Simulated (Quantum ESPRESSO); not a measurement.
A working Quantum ESPRESSO input for CoPSe (Pbca, 24 atoms in the cell) (DFT, LDA (PZ), plane waves, PSlibrary PAW (LDA) pseudopotentials):

```fortran
&control
  calculation = 'scf'
  prefix = 'scf'
  outdir = './tmp/'
  pseudo_dir = './'
  tprnfor = .true.
  tstress = .true.
/
&system
  ibrav = 0
  nat = 24
  ntyp = 3
  ecutwfc = 55
  ecutrho = 330
  occupations = 'smearing'
  smearing = 'fd'
  degauss = 0.00147
/
&electrons
  conv_thr = 1.0d-9
/
ATOMIC_SPECIES
Co    58.9332  Co.pz-n-kjpaw_psl.1.0.0.UPF
P     30.9738  P.pz-n-kjpaw_psl.1.0.0.UPF
Se    78.9710  Se.pz-n-kjpaw_psl.1.0.0.UPF
ATOMIC_POSITIONS alat
Co    0.01371000    0.18187703    0.76212718
Co    0.98629000    0.83289185    1.24357622
Co    0.48629000    0.83289185    1.76497887
Co    0.51371000    0.18187703    0.24072452
Co    0.51371000    0.32550741    1.24357622
Co    0.48629000    0.68926147    0.76212718
Co    0.98629000    0.68926147    0.24072452
Co    0.01371000    0.32550741    1.76497887
P     0.62840000    0.68931221    1.13183848
P     0.37160000    0.32545668    0.87386491
P     0.87160000    0.32545668    0.12898678
P     0.12840000    0.68931221    1.87671661
P     0.12840000    0.83284112    0.87386491
P     0.87160000    0.18192776    1.13183848
P     0.37160000    0.18192776    1.87671661
P     0.62840000    0.83284112    0.12898678
Se    0.11868000    0.07058732    0.35472870
Se    0.88132000    0.94418156    1.65097469
Se    0.38132000    0.94418156    1.35758040
Se    0.61868000    0.07058732    0.64812300
Se    0.61868000    0.43679712    1.65097469
Se    0.38132000    0.57797176    0.35472870
Se    0.88132000    0.57797176    0.64812300
Se    0.11868000    0.43679712    1.35758040
K_POINTS automatic
3 3 2  0 0 0
CELL_PARAMETERS bohr
  10.69842556     0.00000000     0.00000000
   0.00000000    10.85642934     0.00000000
   0.00000000     0.00000000    21.45786849
```

The run converged in 13 iterations: free energy E − TS -42846.4969 eV; top of the valence band (on the code's own zero) 9.64 eV; gap on the k-point mesh 0.57 eV; pressure -12.77 GPa; largest force (vector length) 0.228 eV/Å. Each of these slips is then made, one at a time:

(1)
```diff
-ATOMIC_POSITIONS alat
+ATOMIC_POSITIONS fractional
```

(2) The line is moved from `&electrons` into `&system`:
```diff
+  conv_thr = 1.0d-9
-  conv_thr = 1.0d-9
```

Task: How does each altered input end?

Result: 
(1) A value that the program does not know. The program stopped before any SCF iteration.
```
Error in routine read_cards (1):
unknown option for ATOMIC_POSITION: ATOMIC_POSITIONS FRACTIONAL
```

(2) A keyword in the wrong namelist. The program stopped before any SCF iteration.
```
Error in routine  read_namelists (1):
bad line in namelist &system: "  conv_thr = 1.0d-9" (error could be in the previous line)
```

The starting cell comes from a database of computed structures (which also holds hypothetical and non-ambient phases and stackings), without a prior relaxation at this level. Its lattice was rescaled by a random factor within 2.5 % of one. In the base run, with a pressure of about -13 GPa the cell is away from its equilibrium volume at this level.

Left out of this page: 3 runs of the series outside the window shown, repeating another row's setting, or not comparable; 1 run of the series stopped by limits of time or memory.
